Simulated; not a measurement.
Some atoms of an NVE trajectory of MoSe2 (2H layers), cell Mo32Se64, with the crystal as the starting point [in the run: it stayed crystalline; mean temperature 1117 K (target 1050 K); density 6.80 g/cm³, volume +2 % from the start crystal's; under uneven stress (diagonal components 0.9 GPa apart)]; time step 3.0 fs, velocity Verlet. All values below come from PBE + D3(BJ), large-core Se (plane waves, PAW). On the run's last frame a denser k-mesh moved the forces by 0.040 eV/Å rms, the static pressure by -0.33 GPa and the free energy by -15 meV/atom, which is about how far such values are converged.

```csv
atom,mass (u),x y z (Å),v (Å/fs),F (eV/Å)
Mo9,95.950,1.62890 0.70140 9.78655,0.000721 0.000134 -0.002301,-0.5720 3.4351 -0.0117
Se15,78.971,-0.16491 7.58343 7.91033,-0.004531 0.002210 0.003417,0.7737 0.6888 2.0607
Se31,78.971,4.85235 4.69848 8.02961,0.002594 -0.001033 0.002522,0.5155 0.6133 0.7220
Mo35,95.950,3.33306 3.86838 9.82973,-0.001963 0.002563 0.001892,-1.4555 -0.9122 0.4652
Mo58,95.950,6.62574 1.81873 3.27587,0.005348 -0.001788 -0.000442,-1.4998 -0.7125 1.1885
Mo59,95.950,6.38804 3.77027 9.84917,0.005497 0.003207 -0.002919,0.6275 0.5227 -3.6952
Se67,78.971,8.06424 10.47256 8.15383,-0.002853 -0.007159 0.000727,-0.4834 0.9269 -0.5586
Se88,78.971,11.61640 7.07298 2.03060,-0.000366 -0.002549 0.001748,-0.6084 -1.4880 -0.5473
```

Task: Give their positions one step later.

Result: x' = x + vΔt + FΔt²/(2m), with 1 eV/(Å·u) = 0.0096485 Å/fs².
```tsv
atom	x' y' z' (Å)
Mo9	1.63080 0.70336 9.77964
Se15	-0.17808 7.59044 7.92171
Se31	4.86042 4.69572 8.03757
Mo35	3.32651 3.87566 9.83562
Mo58	6.64110 1.81304 3.27509
Mo59	6.40482 3.78012 9.83874
Se67	8.05542 10.45159 8.15570
Se88	11.61497 7.06452 2.03554
```
